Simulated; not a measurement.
Input and output of a self-consistent single point for RuPt (P1, 2 atoms in the cell) (unnamed code).

Computed with PBEsol with spin-orbit coupling, PAW files made with PBE (plane waves; the unnamed code).

```
RuPt
1.0
    2.74633     0.00000     0.00000
    0.00000     2.74633     0.00000
    0.00000     0.00000     3.91487
Ru Pt
1 1
Direct
  0.97906   0.00229   0.00204
  0.52094   0.49772   0.49796
```

Reference input (self-consistent single point, DFT, PBEsol, plane waves, PAW files made with PBE): kpoints.mp_grid.grid = 9 9 6; hamiltonian.xc = pbesol; hamiltonian.pseudopotentials = {kind: paw} (an earlier, softer set of the program's PAW files); scf.occupations.method = fermi_dirac; scf.occupations.width = 0.1 eV. This run's input differs from it in these lines:

Unnamed-code input:
```diff
@@ -13,3 +13,6 @@
   xc: pbesol
-  pseudopotentials: { paw: { folder: ./paw }, kind: paw }
+  pseudopotentials: { paw: { folder: ./paw }, kind: paw_fr }
+magnetization:
+  noncollinear: true
+  spin_orbit: true
 scf:
```

The program printed (abridged):

```
SCF iter   1: F=—  HF=-18238.932031 eV  |F-HF|=—  |Δ(HF+E_count)|=         —  Δρ=1.34e-1  dr2=6.93e0  dr2_m=0.00e0 (ungated)  ethr=3.10e-3  |M|=0.00e0 ∫|m|=0.00e0 μB  |m|>n=0.0e0 m-floor=0.0e0 τ_xc=0.0e0  β_m=0.30  ⟨swp⟩=7.8  Hψ=47846  notcnv=0  defer=13
all-band conjugate gradients solve this SCF's bands
preconditioner: auto → none
   [... lines left out ...]
SCF iter   9: F=—  HF=-18237.302867 eV  |F-HF|=—  |Δ(HF+E_count)|=   1.83e-8  Δρ=2.19e-5  dr2=1.64e-7  dr2_m=0.00e0 (ungated)  ethr=2.05e-9  |M|=0.00e0 ∫|m|=0.00e0 μB  |m|>n=0.0e0 m-floor=0.0e0 τ_xc=0.0e0  β_m=0.53  ⟨swp⟩=2.0  Hψ=14675  notcnv=0  defer=65
SCF iter  10: F=-18237.302867 eV  HF=-18237.302867 eV  |F-HF|=1.40e-9  |Δ(HF+E_count)|=   5.03e-8  Δρ=3.84e-6  dr2=2.26e-9  dr2_m=0.00e0 (ungated)  ethr=2.94e-10  |M|=0.00e0 ∫|m|=0.00e0 μB  |m|>n=0.0e0 m-floor=0.0e0 τ_xc=0.0e0  ⟨swp⟩=5.2  Hψ=33625  notcnv=0
SCF 1 converged in 10 iterations: F = -18237.302867 eV  dr2 = 2.26e-9
Magnetization: |M| = 0.0000 μB,  M = (+0.0000, +0.0000, +0.0000) μB
Absolute magnetization: 0.0000 μB (∫|m|)
  site 0: m = (+0.0000, +0.0000, +0.0000) μB, |m| = 0.0000 μB  (R = 1.11 Å)
  site 1: m = (+0.0000, +0.0000, +0.0000) μB, |m| = 0.0000 μB  (R = 1.11 Å)
Free energy (F): -18237.302867 eV
Internal energy: -18237.205340 eV  (E = F + TS)
E sigma→0 (E₀):  -18237.254103 eV
Entropy (-TS):   -0.097527 eV (-48.763 meV/atom)
Fermi energy:    22.592751 eV
--- Forces (eV/Å), atoms counted from 1 ---
  atom   1  Ru     0.59744451    -0.06669668    -0.13636288
  atom   2  Pt    -0.59744667     0.06669689     0.13637620
--- Stress (GPa, compression-positive) ---
      -11.030169      -0.195539      -0.411128
       -0.195539     -10.788020       0.046464
       -0.411128       0.046464     -10.674863
  P = ⅓ Tr σ = -10.8310 GPa (-108.310 kbar)
  The stress holds the Pulay correction. Without it, at fixed plane waves, as pw.x and ABINIT print it: P = -11.0904 GPa
```

The run converged in 10 iterations. No starting moments were set, which holds the exchange–correlation magnetic field at zero, so the zero moments are imposed and don't test for magnetism. Against the reference run the pressure moves little (-10.88 to -10.83 GPa) and the largest force goes from 0.629 to 0.616 eV/Å.

The starting cell comes from a database of computed structures (which also holds hypothetical and non-ambient phases and stackings), without a prior relaxation at this level. Its atoms were displaced at random from the sites of space group no. 123. With a pressure of about -11 GPa the cell is away from its equilibrium volume at this level. The unnamed code's pressure includes its estimate of the finite-basis (Pulay) stress.

Cost on one core of a shared machine: roughly 40 s.
